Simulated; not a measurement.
Abridged output:

```
Relaxation: its limit of steps is 50 (relax.max_steps)
Pseudopotential: Cu, paw, valence charge 19
Pseudopotential: Au, paw, valence charge 19
Crystal: 4 atoms, lattice volume = 54.570 Å³
Basis set: ecut = 420 eV, 1029 PW (Γ), exchange–correlation on 54×54×54 points (8 copies of the dense FFT grid, shifted against one another)
Bands: 46, of which v1, the nominal top of the filled ones, is band 38 counted from 1 (37 counted from 0)
Symmetry: 16 space group operations
k-points: 288 of 3375
Functional: x = pbe(κ = 0.804, μ = 0.2195149727645171), c = pbe(β = 0.06672455060314922)
SCF iter   1: F=—  HF=-33025.028588 eV  |F-HF|=—  |Δ(HF+E_count)|=         —  Δρ=1.67e-3  dr2=1.10e-3  ethr=1.77e-3  ⟨swp⟩=5.5  Hψ=42916  notcnv=0  defer=240
SCF iter   2: F=—  HF=-33025.029220 eV  |F-HF|=—  |Δ(HF+E_count)|=   6.32e-4  Δρ=7.73e-4  dr2=2.80e-4  ethr=1.45e-6  ⟨swp⟩=2.2  Hψ=25371  notcnv=0  defer=273
SCF 1 converged in 10 iterations: F = -33025.029294 eV  dr2 = 3.75e-11
relax step   1: F+E_penalty+E_count = -33025.02929384 eV  Δ(F+E_penalty+E_count) = +0.000e0 eV  max|allowed force component| = 5.857e-29 eV/Å  Δτ_max = 0.0000 Å  (10 SCF iters, accepted)
SCF converged after 10 iterations
Free energy (F): -33025.029294 eV
Internal energy: -33024.991868 eV  (E = F + TS)
E sigma→0 (E₀):  -33025.010581 eV
Entropy (-TS):   -0.037426 eV (-9.356 meV/atom)
Fermi energy:    17.264001 eV
--- Forces (eV/Å), atoms counted from 1 ---
  atom   1  Cu     0.00000000     0.00000000     0.00000000
  atom   2  Cu     0.00000000     0.00000000     0.00000000
  atom   3  Cu    -0.00000000     0.00000000     0.00000000
  atom   4  Au     0.00000000     0.00000000     0.00000000
--- Stress (GPa, compression-positive) ---
       -1.135373       0.000000       0.000000
        0.000000      -1.135373       0.000000
        0.000000       0.000000      -1.701910
  P = ⅓ Tr σ = -1.3242 GPa (-13.242 kbar)
--- Relaxed structure (1 steps of the walk, 1 accepted, 0 SCFs on fresh bases) ---
  atoms:
    - { symbol: Cu, position: [0.0, 0.5, 0.4999999999999999] }
    - { symbol: Cu, position: [0.5, 0.5, 0.0] }
    - { symbol: Cu, position: [0.5, 0.0, 0.4999999999999999] }
    - { symbol: Au, position: [0.0, 0.0, 0.0] }
```

Question: What was computed, and what are the main results?

Answer: Cu3Au, 4 atoms in the cell, with PBE/PAW, scalar-relativistic without spin-orbit coupling. The last SCF converged to F = -33025.029294 eV, or -8256.2573 eV per atom, at a pressure of -1.32 GPa. The total energy compares only with runs of the same code, potentials and settings.

The cells carry an imposed strain or load. Stability against distortions was not tested. All final runs are without spin polarisation. The cell was made from Cu3Au in the Cu3Au type structure (space group Pm-3m, No. 221) by this change: uniaxial strain ε_zz = +0.97 %.

Keys are those of the program.
